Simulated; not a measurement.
Results of PBEsol (plane waves, PAW) for BaHfO3 (Pm-3m, No. 221, 5 atoms in the cell; start mp-998552).

Settings: plane-wave cutoff 520 eV, 8×8×8 k mesh, scalar-relativistic PAW data made under PBE.

Cell (relaxed at this level):

BaHfO3 is modelled in the cubic space group Pm-3m (No. 221), the cubic perovskite structure, Pearson symbol cP5. Cell: a = b = c = 4.1577 Å, α = β = γ = 90.00°. Ba on 1b is coordinated by 12 O at 2.940 Å (cuboctahedral). Hf on 1a has 6 O at 2.079 Å (octahedral). O on 3d sees 2 Hf at 2.079 Å and 4 Ba at 2.940 Å (octahedral). (Neighbours: up to the widest gap in distance over summed covalent radii, below 1.35, at either atom; cation-cation and far metal-metal contacts left out.)

**Question.** Predict the Voigt–Reuss–Hill bulk modulus, polycrystal shear modulus (Hill average), Young modulus and Poisson ratio.

**Answer.** 
- Voigt–Reuss–Hill bulk modulus: 169 GPa
- polycrystal shear modulus (Hill average): 106 GPa
- Young modulus: 263 GPa
- Poisson ratio: 0.241

Note: the relaxation could not lower the start's symmetry, so the cell can be a saddle point above a distorted one.

Elastic constants are with the ions relaxed.

Spin–orbit coupling is not included.

Computed values are for the static lattice.

A start named mp-… is a Materials Project structure, which need not be a measured phase.
